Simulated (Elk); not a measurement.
Worked example: self-consistent single point of LuIr2 (Fd-3m, 6 atoms in the cell) in Elk.

Computed with LDA (PW92), all-electron FP-LAPW, Elk's shipped species files, APW+lo basis with extra local orbitals (Elk).

```
LuIr2
1.0
    0.00000     3.68894     3.68894
    3.68894     0.00000     3.68894
    3.68894     3.68894     0.00000
Lu Ir
2 4
Direct
  0.75000   0.75000   0.75000
  0.50000   0.50000   0.50000
  0.12500   0.62500   0.12500
  0.12500   0.12500   0.12500
  0.62500   0.12500   0.12500
  0.12500   0.12500   0.62500
```

Reference input (self-consistent single point, DFT, PBEsol, all-electron FP-LAPW, Elk's shipped species files, APW+lo basis with extra local orbitals): xctype = 22; rgkmax = 7.5; swidth = 0.00499791 Ha; ngridk = 6 6 6; gmaxvr = 14 1/bohr; nxlo = 2; lorbcnd = true; rmtscf = 0.83; lmaxi = 3; maxscl = 100. This run's input differs from it in these lines:

```diff
@@ -2,5 +2,2 @@
   0
-
-xctype
-  22
```

The program printed (abridged):

```
│ Self-consistent loop started │
│ Loop number : 1 │
 total energy                :     -100555.778903
│ Loop number : 2 │
 total energy                :     -100556.483743
RMS change in Kohn-Sham potential (target) :   0.1204388356     (  0.1000000000E-05)
Absolute change in total energy (target)   :   0.7048398770     (  0.1000000000E-03)
│ Loop number : 3 │
 total energy                :     -100559.258616
RMS change in Kohn-Sham potential (target) :   0.9939827507E-01 (  0.1000000000E-05)
Absolute change in total energy (target)   :    2.951083033     (  0.1000000000E-03)
│ Loop number : 4 │
   [... lines left out ...]
Absolute change in total energy (target)   :   0.3984342911E-03 (  0.1000000000E-03)
│ Loop number : 17 │
 total energy                :     -100537.142702
RMS change in Kohn-Sham potential (target) :   0.5501865308E-06 (  0.1000000000E-05)
Absolute change in total energy (target)   :   0.1195167861E-03 (  0.1000000000E-03)
│ Loop number : 18 │
 total energy                :     -100537.142645
RMS change in Kohn-Sham potential (target) :   0.3069123232E-06 (  0.1000000000E-05)
Absolute change in total energy (target)   :   0.8703218191E-04 (  0.1000000000E-03)
Convergence targets achieved

│ Loop number : 19 │

Energies :
 Fermi                       :     0.473550308439
 total energy                :     -100537.142554

Density of states at Fermi energy :    113.0026999
 (states/Hartree/unit cell)

Estimated indirect band gap :   0.1501050355E-02
 from k-point      9 to k-point     11
Estimated direct band gap   :   0.4198006562E-02
 at k-point     10

Charges :
 core                        :    284.0000000
 valence                     :    166.0000000
 interstitial                :    13.67074599
 muffin-tins (core leakage)
  species :    1 (Lu)
   atom    1                 :    68.38524253     (  0.2232674797E-04)
   atom    2                 :    68.38524253     (  0.2232674797E-04)
  species :    2 (Ir)
   atom    1                 :    74.88969224     (  0.2689561313E-02)
   atom    2                 :    74.88969224     (  0.2689561313E-02)
   atom    3                 :    74.88969224     (  0.2689561313E-02)
   atom    4                 :    74.88969224     (  0.2689561313E-02)
 total in muffin-tins        :    436.3292540
 total calculated charge     :    449.9734118
 total charge                :    450.0000000
 error                       :   0.2658820430E-01

│ Self-consistent loop stopped │
```

The run converged in 19 iterations. The count includes the last loop, which Elk runs after its targets are met. 

The starting cell comes from a database of computed structures (which also holds hypothetical and non-ambient phases and stackings), without a prior relaxation at this level. Its lattice was rescaled by a random factor within 2.5 % of one. Spin-orbit coupling is off. Spin polarisation is off. Values depend on the basis (sphere radii, cutoffs, local orbitals), which need not be converged. The log's line on a gap gives a spacing of levels on this mesh, which the program prints for metals too.
